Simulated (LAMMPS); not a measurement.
Size series of Si (diamond structure), shape film, axis or normal [111], heated in steps at 2.5e+12 K/s, fast enough to overshoot. The films are periodic in the plane, with nearly the same area, so their thickness grows in proportion to the number of atoms; the thickest is about 30 Å thick. A thicker film takes longer to melt through from its surfaces, so it can overshoot more: the rise with size is partly an effect of the heating rate, not a pure shift of the equilibrium melting point.

All values are model results, not measurements: classical MD, pair style edip, file Si.edip (LAMMPS).

```csv
atoms,melting temperature
384,about 1340 K (steps of 51 K)
768,about 1540 K (steps of 51 K)
1152,about 1700 K (steps of 51 K)
```
